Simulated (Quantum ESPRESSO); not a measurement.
## σxx against uniaxial strain in fcc Ir (space group 225): C11 (Quantum ESPRESSO, PBE)

```
CELL_PARAMETERS angstrom
      0.00000     1.93552     1.93552
      1.90648     0.00000     1.93552
      1.90648     1.93552     0.00000
ATOMIC_POSITIONS crystal
  Ir 0.00000 0.00000 0.00000
```

Method: PBE, PSlibrary PAW (PBE) pseudopotentials (plane waves; Quantum ESPRESSO). Settings: ecutwfc = 46 Ry; ecutrho = 460 Ry; occupations = smearing; smearing = fd; degauss = 0.0036749 Ry; potentials = {Ir: Ir.pbe-n-kjpaw_psl.1.0.0.UPF}; K_POINTS = automatic 38 38 38 0 0 0; conv_thr = 1e-10 Ry. The cell above is the first row's. The rows stretch one cube axis (x) by the strain ε and hold the other two. Stress is positive in tension. In all rows the k mesh is held.

| ε (%) | σxx (GPa) |
|---|---|
| -1.5 | -8.93 |
| -1.0 | -5.73 |
| -0.5 | -2.63 |
| 0.0 | 0.37 |
| 0.5 | 3.27 |
| 1.0 | 6.08 |
| 1.5 | 8.79 |
| 2.0 | ? |

Question: Using a parabola, estimate the missing σxx at ε = 2.0 from the other rows, showing the fit.

Answer: Least squares gives σxx = 0.370 + 5.9057·ε - 0.1952·ε². Residuals (row less fit): -0.002, 0.001, 0.002, 0.000, -0.004, -0.001, 0.001; standard error 0.003 (degrees of freedom: 4). The slope at ε = 0, 5.9057 GPa per cent, gives C11 ≈ 100 × 5.9057 = 591 GPa, for the static lattice. At the withheld row, σxx = 0.370 + 5.9057 × 2.0 - 0.1952 × 2.0² = 11.401 GPa. The calculation gives 11.40 GPa, which the fit meets to the printed digits. The row lies outside the fitted rows, so this is an extrapolation.

Carrying the step between the two nearest rows on in a straight line would have given 11.50, off by 0.10; series whose last step already gives the withheld value aren't shown. The reference cell has the volume at which an earlier scan in this program and functional put its minimum by a fit. The unstrained cell stands at a pressure of -0.37 GPa, and the constants belong to that pressure. Spin polarisation is off. Spin-orbit coupling is off. Without a gap such slopes are sensitive to mesh and smearing. Cutoffs and mesh are single choices, not tested for convergence of this quantity. Series with a scatter that would blur these digits, or in which a gap closes, are not shown. Strain series were run only where this level's volume lies within 10 % of a first guess from the measured size.
